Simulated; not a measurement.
**LaN in the zinc blende structure (space group F-43m, No. 216; a hypothetical phase, not in the database extracts checked)**

```xyz
2
Lattice="0.0000 2.8064 2.8064 2.8064 0.0000 2.8064 2.8064 2.8064 0.0000" Properties=species:S:1:pos:R:3 pbc="T T T"
N      4.2095     4.2095     4.2095
La     0.0000     0.0000     0.0000
```

Calculations: PBE (plane waves to 420 eV, PAW, no SOC). Settings: 10×10×10 k-points, 0.05 eV Fermi–Dirac smearing.

```json
{
 "volume_per_atom": "22.10 Å³",
 "density": "5.74 g/cm³",
 "band_gap": "1.17 eV, indirect, X → Γ",
 "electron_mass": "0.40 mₑ",
 "Hole mass (degenerate bands, at X along the Γ–X line)": "0.75 mₑ",
 "total_energy": "-3318.282 eV/atom (σ→0; compares only within this code and set-up)"
}
```

Effective masses come from finite differences of ±0.01 Å⁻¹. Stability against distortions was not tested.

The program is a first-principles code.
